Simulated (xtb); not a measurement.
xtb 6.7.1, GFN1-xTB: Cr(NtBu)2(OMe)2 (C[O][Cr](=[N]C(C)(C)C)(=[N]C(C)(C)C)[O]C), 39 atoms. The geometry is a generated start, not checked to be a minimum at this level.

```json
{
  "method": "GFN1-xTB",
  "--acc": "1 (default)",
  "--etemp (K)": "300 (default)",
  "detailed input (--input)": "none: ANC optimiser, Lindh (1995) Hessian, microcycle=20, maxdispl=1.0, hlow=0.01 (default)",
  "basis_functions": "114",
  "valence_electrons": "92"
}
```

Charge 0 and multiplicity 1 are set for this test and not shown to be the ground state.

The structure is relaxed from this start with --opt LEVEL for the levels crude, sloppy, loose, lax, normal, tight, vtight, extreme, once each. Up to the end of the extreme run atoms move by at most 0.76 Å along an axis.

### Question
Which level is enough to come within 1 meV of the tightest end point?

### Answer
tight: 64 cycles against 122, ending 0.73 meV above.

| level | cycles | energy above the extreme run (meV) | gradient norm (eV/Å) |
|---|---|---|---|
| crude | 4 | 22 | 0.22 |
| sloppy | 5 | 20 | 0.082 |
| loose | 6 | 20 | 0.14 |
| lax | 10 | 16 | 0.036 |
| normal | 44 | 2.3 | 0.015 |
| tight | 64 | 0.73 | 0.011 |
| vtight | 94 | 0.23 | 0.0027 |
| extreme | 122 | — | 0.0019 |
